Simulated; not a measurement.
Structures of equal composition on the (100) surface of rock-salt TiN: Al on all Ti sites of the second plane; Al on all Ti sites of the top plane. The slabs share one bottom face, and each structure is named by its start. These are constructed structures in small cells; real faces may alloy, dewet or reconstruct in larger ones, and not all known structures of the face are among them. Slabs of about 13 Å with all that they carry, Fermi-Dirac smearing of 0.1 eV. Bottom of the slabs: a bare face, its two planes held. Relaxed from the named starts with such symmetry as they have, on meshes of like density; energies extrapolated to zero smearing; no spin-orbit coupling, no U. Spin-polarised runs, if any, are marked in brackets, and their order is one that fits the cell; the others ran without spin.

Host crystal: rock-salt TiN, a metal or without a clear band gap (PBE).

Calculation: PBE (plane waves to 420 eV, PAW).

Order them by energy per 1x1 cell (lowest first) at the level PBE.

Al on all Ti sites of the top plane (0.000 eV), Al on all Ti sites of the second plane (0.262 eV)
